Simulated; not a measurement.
Unnamed-code run on a (111) slab of AlRu (cut from a parent of space group no. 221; 10 atoms in the cell): self-consistent single point.

Method of the run: PBE, PAW files (plane waves; the unnamed code).

The change in words: atoms moved at random. Reference geometry:
```yaml
crystal:
  lattice:
    - [4.28875, 0.00000, 0.00000]
    - [2.14438, 3.71417, 0.00000]
    - [0.00000, 0.00000, 17.74880]
  atoms:
    - { symbol: Al, position: [0.52883, 0.86059, 0.33022] }
    - { symbol: Al, position: [0.19549, 0.52725, 0.42723] }
    - { symbol: Al, position: [0.86216, 0.19392, 0.52426] }
    - { symbol: Al, position: [0.52883, 0.86059, 0.62127] }
    - { symbol: Al, position: [0.19549, 0.52725, 0.71829] }
    - { symbol: Ru, position: [0.19549, 0.52725, 0.28171] }
    - { symbol: Ru, position: [0.86216, 0.19392, 0.37873] }
    - { symbol: Ru, position: [0.52883, 0.86059, 0.47574] }
    - { symbol: Ru, position: [0.19549, 0.52725, 0.57276] }
    - { symbol: Ru, position: [0.86216, 0.19392, 0.66978] }
```

Reference input (self-consistent single point, DFT, PBE, plane waves, PAW files): kpoints.mp_grid.grid = 6 6 1; hamiltonian.xc = pbe; hamiltonian.pseudopotentials = {kind: paw} (the program's default PAW files); scf.occupations.method = fermi_dirac; scf.occupations.width = 0.1 eV. This run's input differs from it in these lines:

Unnamed-code input:
```diff
@@ -7,12 +7,12 @@
   atoms:
-    - { symbol: Al, position: [0.528826, 0.860587, 0.330220] }
-    - { symbol: Al, position: [0.195493, 0.527253, 0.427235] }
-    - { symbol: Al, position: [0.862160, 0.193920, 0.524255] }
-    - { symbol: Al, position: [0.528826, 0.860587, 0.621270] }
-    - { symbol: Al, position: [0.195493, 0.527253, 0.718291] }
-    - { symbol: Ru, position: [0.195493, 0.527253, 0.281709] }
-    - { symbol: Ru, position: [0.862160, 0.193920, 0.378730] }
-    - { symbol: Ru, position: [0.528826, 0.860587, 0.475745] }
-    - { symbol: Ru, position: [0.195493, 0.527253, 0.572765] }
-    - { symbol: Ru, position: [0.862160, 0.193920, 0.669780] }
+    - { symbol: Al, position: [0.546089, 0.855497, 0.328584] }
+    - { symbol: Al, position: [0.178645, 0.538876, 0.426842] }
+    - { symbol: Al, position: [0.869059, 0.193075, 0.523146] }
+    - { symbol: Al, position: [0.525718, 0.851439, 0.622453] }
+    - { symbol: Al, position: [0.206245, 0.531469, 0.719911] }
+    - { symbol: Ru, position: [0.193892, 0.528794, 0.279951] }
+    - { symbol: Ru, position: [0.861732, 0.197591, 0.376985] }
+    - { symbol: Ru, position: [0.522572, 0.869228, 0.475886] }
+    - { symbol: Ru, position: [0.196094, 0.510240, 0.574587] }
+    - { symbol: Ru, position: [0.854883, 0.196322, 0.671654] }
 kpoints:
```

The program printed (abridged):

```
SCF iter   1: F=—  HF=-32087.627321 eV  |F-HF|=—  |Δ(HF+E_count)|=         —  Δρ=7.11e-2  dr2=6.62e1  ethr=3.10e-3  ⟨swp⟩=9.7  Hψ=5356  notcnv=0
all-band conjugate gradients solve this SCF's bands
preconditioner: auto → LDOS
SCF iter   2: F=—  HF=-32086.183775 eV  |F-HF|=—  |Δ(HF+E_count)|=    1.44e0  Δρ=6.61e-2  dr2=3.51e1  ethr=3.10e-3  ⟨swp⟩=6.6  Hψ=3501  notcnv=0  defer=3
   [... lines left out ...]
SCF iter   9: F=—  HF=-32081.851237 eV  |F-HF|=—  |Δ(HF+E_count)|=   1.67e-6  Δρ=5.15e-5  dr2=1.16e-5  ethr=1.20e-7  ⟨swp⟩=1.6  Hψ=1446  notcnv=0  defer=6
SCF iter  10: F=—  HF=-32081.850732 eV  |F-HF|=—  |Δ(HF+E_count)|=   5.05e-4  Δρ=1.64e-5  dr2=1.18e-6  ethr=1.22e-8  ⟨swp⟩=2.3  Hψ=1748  notcnv=0  defer=6
SCF iter  11: F=—  HF=-32081.850731 eV  |F-HF|=—  |Δ(HF+E_count)|=   1.55e-8  Δρ=6.37e-6  dr2=1.97e-7  ethr=1.24e-9  ⟨swp⟩=2.1  Hψ=1595  notcnv=0  defer=6
SCF iter  12: F=-32081.850731 eV  HF=-32081.850732 eV  |F-HF|=2.80e-8  |Δ(HF+E_count)|=   2.46e-8  Δρ=2.62e-6  dr2=3.53e-8  ethr=1.05e-10  ⟨swp⟩=13.1  Hψ=5595  notcnv=0
SCF 1 converged in 12 iterations: F = -32081.850731 eV  dr2 = 3.53e-8
Free energy (F): -32081.850731 eV
Internal energy: -32081.456471 eV  (E = F + TS)
E sigma→0 (E₀):  -32081.653601 eV
Entropy (-TS):   -0.394261 eV (-39.426 meV/atom)
Fermi energy:    5.390866 eV
--- Forces (eV/Å), atoms counted from 1 ---
  atom   1  Al    -0.49401837     0.23853436    -0.08732319
  atom   2  Al     0.43449687    -0.20817533    -0.17044728
  atom   3  Al    -0.48797007    -0.03860228     0.08347469
  atom   4  Al     0.16162700     0.07879552     0.01993578
  atom   5  Al    -0.26817350    -0.00125207    -0.59943166
  atom   6  Ru     0.21475775    -0.08534817     1.25841222
  atom   7  Ru     0.00270197    -0.03142646    -0.49912093
  atom   8  Ru     0.01038952    -0.23308718     0.06120110
  atom   9  Ru     0.23265705     0.52672227    -0.06968853
  atom  10  Ru     0.19353899    -0.24615989     0.00303981
--- Stress (GPa, compression-positive) ---
       -5.155310      -0.069363       0.051815
       -0.069363      -5.044890       0.081673
        0.051815       0.081673      -3.233914
  P = ⅓ Tr σ = -4.4780 GPa (-44.780 kbar)
  The stress holds the Pulay correction. Without it, at fixed plane waves, as pw.x and ABINIT print it: P = -4.5297 GPa
```

The run converged in 12 iterations. Against the reference run the free energy goes up by 10.7 meV/atom and the largest force goes from 1.178 to 1.279 eV/Å.

The starting cell comes from a database of computed structures (which also holds hypothetical and non-ambient phases and stackings), without a prior relaxation at this level. The slab is cut from that crystal, and its faces are unrelaxed. Its lattice was rescaled in the plane by a random factor within 2.5 % of one. For this run, on top of that: atoms moved at random. Spin polarisation is off. The two faces of this cut differ, and no dipole correction was used. Forces in this geometry exceed 1 eV/Å.
